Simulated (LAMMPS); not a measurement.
Length dependence of the lattice conductivity; first case: bulk Ge (diamond structure), 1296 atoms, in a Müller-Plathe heat-flux run near 300 K, 51 Å from hot to cold slab.

Method: classical MD, pair style tersoff, file SiCGe.tersoff (SiCGe.tersoff-Si(D)-Ge); code LAMMPS.

```tsv
hot to cold (Å)	conductivity	rough cost
51	3.3 ± 0.2 W/(m K)	9 core-minutes
102	6.5 ± 0.4 W/(m K)	15 core-minutes
201	14 ± 1 W/(m K)	30 core-minutes
```

Measured bulk conductivity: 58 W/(m K) at 300 K (Plata, Jose J., Usanmaz, Demet, Nath, Pinku et al., arXiv (Cornell University) (2016), arXiv:1611.05481).

Caution: lattice part alone, classical nuclei, a finite length: a lower bound where phonon paths are long.

The ± values are statistical; the model's systematic error is not in them.
